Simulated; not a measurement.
Consider this model of amorphous Sn$_{30}$O$_{60}$.

```xyz
90
Lattice="10.5511 -0.0932 0.3791 -0.0932 10.8617 -0.0983 0.3791 -0.0983 10.8854" Properties=species:S:1:pos:R:3 pbc="T T T"
Sn     1.1313     7.3429     4.8885
Sn     4.2754     2.4528     0.6047
Sn     9.7969     5.6259     3.3290
Sn     8.3496     7.0100     9.3166
Sn     0.8988     8.0472     8.6544
Sn     2.7847     8.1266     2.3777
Sn     6.1610     5.9881     0.8780
Sn     5.7799     4.4714     8.5699
Sn     4.0883     6.7876     6.5471
Sn     6.0387     9.3619     7.4253
Sn     9.2908     2.2102     4.7015
Sn     4.2999     4.9532     3.6180
Sn     2.1484     2.3318     5.5409
Sn     1.3631     3.1244     2.1619
Sn     0.5205    10.3707     3.4589
Sn     2.3548    10.6976    10.7595
Sn     9.2200     9.4269     6.9224
Sn     5.4448     2.3943     5.3573
Sn     6.6311     7.3812     4.4640
Sn     9.2571     3.7664    10.0466
Sn     0.4497     1.0030     8.4640
Sn     7.1152     2.9137     2.2986
Sn     7.7442     1.9722     7.5192
Sn     6.1403    10.5785     2.5707
Sn     9.0388     5.4100     6.7470
Sn     3.8095    10.1176     4.8881
Sn     8.4219     8.4436     1.4018
Sn     4.3116     1.0144     8.4586
Sn     3.6785     6.9837     9.7555
Sn     9.2317     0.6803     1.4019
O      7.4234     1.5577     5.5672
O      7.4995    10.2996     0.9080
O      0.3468     4.6998     1.5788
O      7.2429     5.9060     7.8890
O      9.0215     3.3837     6.4653
O      7.8949     1.1397     3.0652
O      7.7237     8.8677     8.5175
O     10.0146     0.4345     5.2799
O      8.6877     3.7681     3.4866
O      1.8234     9.8857     1.7417
O      3.8951     1.7824     6.6059
O     10.3026     8.7939     5.2677
O      6.1589     3.3131     6.9879
O      2.3600     0.6150     4.4606
O      3.6400     7.2335     0.8518
O     10.6180     1.3876     2.7521
O     10.7843     2.5791     9.9528
O     10.6300     5.5172     5.3507
O      4.8583     7.8292     8.2184
O      9.6726     9.7600     2.3566
O      5.3215     5.6861    10.1506
O      0.8539     3.1274     4.1591
O     10.9129    -0.0198    10.8331
O      7.4161     9.1102     5.9217
O      9.7762     7.4284     7.6048
O      2.4805     8.8720     9.7833
O      7.5350     3.1420     9.1516
O      5.6396     6.3031     2.7824
O      2.3938     0.7606     8.9719
O      2.3024     1.8848     0.8447
O      2.2132     8.9945     4.2246
O      4.0269     5.3261     7.9238
O      5.3758     5.8167     5.3229
O      9.1058     0.5317     8.0018
O      3.3436     3.8409     2.1038
O      8.4323     2.5305     0.8009
O      4.1269    10.1393     6.9799
O      7.0858     8.8111     3.0907
O      1.8339     6.3828     9.2830
O      3.0145     6.5343     3.8885
O      4.3845     9.4751     2.8737
O      0.8638     2.2478     6.9505
O      4.4698     0.3536    10.4856
O      0.7035     7.3132     2.8425
O      2.1540     7.3943     6.6393
O      4.9933     8.3614     5.4255
O      0.4338     9.8154     7.6688
O      8.4342     6.6122     2.2539
O      9.7463     5.2136     8.6736
O      5.6032     1.4727     1.7702
O      8.2484     6.2852     4.9883
O      6.2877     0.5238     8.1069
O      5.8535     3.9519     1.0549
O      9.8536     7.9037    10.4261
O      5.3333     0.5591     4.4193
O      3.6195     3.6254     5.0028
O      5.9068     3.5690     3.7922
O      8.2498     5.3539    10.7580
O      4.7098     2.8691     9.4960
O      7.1968     7.6680    11.0599
```

All values below come from PBE, scalar-relativistic without spin-orbit coupling (plane waves to 420 eV, PAW).

The cell was made by melting and quenching with the CHGNet potential and then relaxed with DFT. O atoms were pushed apart under 1.9 Å during the dynamics, to hinder bonds among them. The hot cell started wider than the set density and was brought back towards it in steps. It is the lowest in DFT energy of 4 quenches. It is a model cell: composition and starting density were chosen by hand, and all elements were melted together. No dispersion term was used. A short ab initio anneal came between quench and relaxation. Its density started from a set value of 6.00 and ended at 6.03 g/cm³. The simulated quench (nominally 84 K/ps over its main leg) is rapid and tends to freeze in more defects than a deposited or slowly cooled glass has. One small periodic cell is one sample of the glass; other quenches scatter about these values. Volume and shape were free in the relaxation.

Cut-offs for bonds: Sn-Sn 3.06 Å, Sn-O 2.58 Å, O-O 1.58 Å. Two cations that share two anions don't count as bonded, nor two that share one unless they lie closer than Sn-Sn 2.97 Å.

Question: Give the coordination numbers, mean bond lengths and angles.

Answer: 
```
Property                                                           Value
---------------------------------  -------------------------------------
Mean coordination of Sn by anions   5.93 (5 with 5, 22 with 6, 3 with 7)
Mean coordination of O              2.97 (7 with 2, 48 with 3, 5 with 4)
Mean Sn-O bond                     2.122 Å (spread 0.105 Å, 178 counted)
Bond angle at Sn                               mean 103.9°, spread 29.7°
Bond angle at O                                mean 114.7°, spread 16.1°
```

Question: List the pairs of like atoms that count as bonded by the rules above.

Answer: There are none by these rules.
